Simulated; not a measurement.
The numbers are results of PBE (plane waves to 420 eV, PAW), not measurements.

Planar average of the electrostatic potential across the slab, in eV from the highest filled level, for the (115) surface of germanium, 2 pairs of surface atoms bonded, Cl on a paired Ge at depth 0.0 Å, H on the other 5 dangling bonds (bottom of the slab: built like the top, H on every dangling bond, free):

| z (Å) | V (eV) |
|---|---|
| 3.95 | 4.82 |
| 4.24 | 4.82 |
| 4.52 | 4.82 |
| 4.80 | 4.82 |
| 5.08 | 4.82 |
| 5.37 | 4.82 |
| 5.65 | 4.82 |
| 5.93 | 4.82 |
| 6.21 | 4.82 |
| 6.50 | 4.82 |
| 6.78 | 4.81 |
| 7.06 | 4.79 |
| 7.34 | 4.76 |
| 7.62 | 4.68 |
| 7.91 | 4.48 |
| 8.19 | 4.01 |
| 8.47 | 3.81 |
| 8.75 | 3.49 |
| 9.04 | 2.06 |
| 9.32 | 0.57 |
| 9.60 | -0.21 |
| 9.88 | -1.11 |
| 10.17 | -2.14 |
| 10.45 | -2.72 |
| 10.73 | -3.11 |
| 11.01 | -3.55 |
| 11.30 | -3.60 |
| 11.58 | -3.39 |
| 11.86 | -3.25 |
| 12.14 | -3.23 |
| 12.43 | -3.05 |
| 12.71 | -2.89 |
| 12.99 | -2.98 |
| 13.27 | -3.11 |
| 13.56 | -3.04 |
| 13.84 | -2.95 |
| 14.12 | -3.03 |
| 14.40 | -3.12 |
| 14.69 | -3.01 |
| 14.97 | -2.91 |
| 15.25 | -3.03 |
| 15.53 | -3.12 |
| 15.81 | -3.00 |
| 16.10 | -2.95 |
| 16.38 | -3.05 |
| 16.66 | -3.11 |
| 16.94 | -2.96 |
| 17.23 | -2.92 |
| 17.51 | -3.09 |
| 17.79 | -3.24 |
| 18.07 | -3.24 |
| 18.36 | -3.42 |
| 18.64 | -3.60 |
| 18.92 | -3.50 |
| 19.20 | -3.07 |
| 19.49 | -2.72 |
| 19.77 | -2.03 |
| 20.05 | -0.94 |
| 20.33 | -0.04 |
| 20.62 | 0.85 |
| 20.90 | 2.48 |
| 21.18 | 3.74 |
| 21.46 | 3.87 |
| 21.75 | 3.67 |
| 22.03 | 3.71 |
| 22.31 | 3.90 |
| 22.59 | 4.34 |
| 22.87 | 4.89 |
| 23.16 | 5.18 |
| 23.44 | 5.29 |
| 23.72 | 5.33 |
| 24.00 | 5.34 |
| 24.29 | 5.35 |
| 24.57 | 5.35 |
| 24.85 | 5.35 |
| 25.13 | 5.35 |
| 25.42 | 5.35 |
| 25.70 | 5.35 |
| 25.98 | 5.35 |
| 26.26 | 5.35 |
| 26.55 | 5.35 |

Slab: 52 atoms, 14.4 Å thick at the start with caps and adatoms; k 4x3x1, smearing 0.025 eV, dipole-corrected; 8 atoms held, the rest relaxed; no symmetry held; no spin, no spin-orbit, no U. In PBE it lies 0.01 eV a 1x1 cell over the lowest computed structure of the same composition (2 pairs of surface atoms bonded, Cl on a one-bond Ge at depth 0.8 Å, H on the other 5 dangling bonds).

Question: The surface cell has an area of 86.20 Å². What dipole along the normal does the step between the two vacuum levels imply?

Answer: the top vacuum level lies 0.53 eV above the bottom one; p = −ε₀ A ΔV (ε₀ = 0.005526 e/(V·Å)) gives -0.25 e·Å a cell.
